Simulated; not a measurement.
The reference is BaHfO$_{3}$ in the cubic perovskite structure (space group Pm-3m, No. 221).

```xyz
5
Lattice="4.2062 0.0000 0.0000 0.0000 4.2062 0.0000 0.0000 0.0000 4.2062" Properties=species:S:1:pos:R:3 pbc="T T T"
Ba     0.0000     0.0000     0.0000
Hf     2.1031     2.1031     2.1031
O      2.1031     0.0000     2.1031
O      0.0000     2.1031     2.1031
O      2.1031     2.1031     0.0000
```

Cartesian axes are those of the cell as printed.

Level of theory: DFT with PBE, PAW potentials and a 420 eV plane-wave cutoff, no SOC.

Strains are applied to the cell and any free atomic positions relax; under biaxial strain the out-of-plane vector relaxes too.

One change was made to it. Results:

```json
[
 {"quantity": "electron mass", "base": "–", "after": "0.51 mₑ out of plane, 0.47 mₑ in plane (at Γ)"},
 {"quantity": "shortest interatomic distance", "base": "3.974 bohr", "after": "4.020 bohr"}
]
```

Question: Which change produced these results?
A) biaxial strain +2.50 %, plane normal [111], relaxed out of plane
B) biaxial strain +0.50 %, plane normal [111], relaxed out of plane
C) biaxial strain +1.50 %, plane normal [111], relaxed out of plane

Answer: A, biaxial strain +2.50 %, plane normal [111], relaxed out of plane. For comparison, the electron mass in the other runs: biaxial strain +0.50 %, plane normal [111], relaxed out of plane gives 0.53 mₑ out of plane, 0.46 mₑ in plane (at Γ); biaxial strain +1.50 %, plane normal [111], relaxed out of plane gives 0.52 mₑ out of plane, 0.47 mₑ in plane (at Γ).

With Hf present, leaving out spin-orbit coupling can change the band edges. The levels and masses belong to the bands next to the band gap. Effective masses come from finite differences of ±0.01 Å⁻¹. No phonon test of stability was made.
